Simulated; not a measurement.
Start from SiC in the zinc blende structure (space group F-43m, No. 216; a = 4.3569 Å). Axes: x, y, z lie along the cube axes.

Level of theory: PBEsol, PAW, cutoff 420 eV, spin-orbit coupling left out.

Now apply this change: every lattice vector is stretched by 0.50 %; the atoms relax in the strained cell.

Question: Predict the stress tensor and what it implies for the stiffness.

Answer: Stress of the strained cell less that of the base (GPa, compression positive):
```
  -3.22    0.00    0.00
   0.00   -3.22    0.00
   0.00    0.00   -3.22
```

Then B = −ΔP/(ΔV/V₀) with ΔV/V₀ = 0.0151 gives secant stiffness values (nonlinear terms included at this strain): B ≈ 214 GPa.

No phonon test of stability was made.
